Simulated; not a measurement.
Lattice thermal conductivity of zinc blende BAs at 300 K from the phonon Boltzmann equation with three-phonon and isotope scattering (plane waves, PAW). Reference run: PBEsol, third-order constants from a 54-atom supercell out to 4.4 Å, harmonic mesh 6×6×6, k mesh 12×12×12, scattering mesh 19×19×19. Four-phonon scattering is left out; in BAs it lowers κ strongly, so these values lie well above the conductivity of real crystals. Dynamical quadrupoles are not included in the interpolation of the phonons between the solved wave vectors. Unless called populations, κ holds the coherence term between modes besides the Boltzmann populations.

| run | highest ν (THz) | κ (W/m/K) |
|---|---|---|
| PBEsol, reference | 21.83 | 2600 |
| PBE | 21.36 | 2700 |
| r2SCAN | 22.08 | [?] |

Task: Some entries are withheld; supply them.

Result: 
- r2SCAN, κ (W/m/K): 3100

The program is a quantum-chemistry and plane-wave code.
